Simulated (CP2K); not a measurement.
Input and output of a self-consistent single point for PtTe2 (P1, 3 atoms in the cell) (CP2K).

Level of theory: PBE, GPW, DZVP-MOLOPT-SR-GTH basis, GTH-PBE potentials (GTH_POTENTIALS) run with CP2K.

The change in words: atoms moved at random. Reference geometry:
```
PtTe2
1.0
    4.03000     0.00000     0.00000
   -2.01500     3.49008     0.00000
    0.00000     0.00000     5.22000
Te Pt
2 1
Direct
  0.33333   0.66667   0.25400
  0.66667   0.33333   0.74600
  0.00000   0.00000   0.00000
```

Reference input (self-consistent single point, DFT PBE, GPW, DZVP-MOLOPT-SR-GTH basis, GTH-PBE potentials (GTH_POTENTIALS)): CUTOFF = 500 Ry; REL_CUTOFF = 40 Ry; SMEAR/METHOD = GAUSSIAN; SIGMA = 0.2 eV; KPOINTS/SCHEME = MONKHORST-PACK 10 10 7; GAMMA_CENTERED = T; XC_FUNCTIONAL = PBE; Te/BASIS_SET = DZVP-MOLOPT-SR-GTH-q6; Te/POTENTIAL = GTH-PBE-q6; Pt/BASIS_SET = DZVP-MOLOPT-SR-GTH-q18; Pt/POTENTIAL = GTH-PBE-q18; METHOD = GPW. This run's input differs from it in these lines:

```diff
@@ -71,5 +71,5 @@
       SCALED
-      Te       0.33333333     0.66666667     0.25400000
-      Te       0.66666667     0.33333333     0.74600000
-      Pt       0.00000000     0.00000000     0.00000000
+      Te       0.36472300     0.67917900     0.25642700
+      Te       0.65005600     0.32458200     0.73148500
+      Pt      -0.01477900    -0.00376100     0.01208900
     &END COORD
```

Output, abridged:

```
 SCF WAVEFUNCTION OPTIMIZATION

  Step     Update method      Time    Convergence         Total energy    Change
     1 NoMix/Diag. 0.20E+00      -     0.30600917      -137.0284395425 -1.37E+02
     2 Broy./Diag. 0.20E+00      -     0.04777694      -138.1111021911 -1.08E+00
     3 Broy./Diag. 0.20E+00      -     0.03742005      -137.2845427136  8.27E-01
     4 Broy./Diag. 0.20E+00      -     0.01640182      -136.5892559987  6.95E-01
     5 Broy./Diag. 0.20E+00      -     0.00870294      -136.5089372134  8.03E-02
     6 Broy./Diag. 0.20E+00      -     0.00138470      -136.5453884079 -3.65E-02
   [... 5 lines left out ...]
    12 Broy./Diag. 0.20E+00      -     0.00000673      -136.5399608442 -2.26E-05
    13 Broy./Diag. 0.20E+00      -     0.00000339      -136.5399472121  1.36E-05
    14 Broy./Diag. 0.20E+00      -     0.00000200      -136.5399360661  1.11E-05
    15 Broy./Diag. 0.20E+00      -     0.00000074      -136.5399320526  4.01E-06
  *** SCF run converged in    15 steps ***

  Overlap energy of the core charge distribution:               0.00000001156167
  Self energy of the core charge distribution:               -218.12059899594129
  Core Hamiltonian energy:                                     47.90344911377781
  Hartree energy:                                              49.08941814129996
  Exchange-correlation energy:                                -15.41122940978885
  Smearing free energy correction:                             -0.00097091367559
  Fermi energy:                                                 0.30979834295407

  Total energy:                                              -136.53993205260437
  Total energy (extrapolated to sigma->0):                   -136.53944659576658

   [... lines left out ...]

 STRESS| Analytical stress tensor [bar]
 STRESS|                        x                   y                   z
 STRESS|      x        8.97560197969E+04   2.44142104333E+04  -3.56901852496E+04
 STRESS|      y        2.44142104333E+04   6.57909906614E+04  -1.92659416385E+04
 STRESS|      z       -3.56901852496E+04  -1.92659416385E+04   6.28894707293E+04
 STRESS| 1/3 Trace                                             7.28121603959E+04
```

The run converged in 15 iterations. Against the reference run the free energy goes up by 41.2 meV/atom, the pressure goes from 8.14 to 7.28 GPa and the largest force goes from 0.873 to 2.064 eV/Å.

The starting cell has typed, rounded lattice constants, without a prior relaxation at this level. For this run, on top of that: atoms moved at random. Spin polarisation is off. Values carry the incompleteness of an atom-centred basis. With a pressure of about 7 GPa the cell is away from its equilibrium volume at this level. Forces in this geometry exceed 1 eV/Å.

Cost on one core of a shared machine: roughly 40 s.
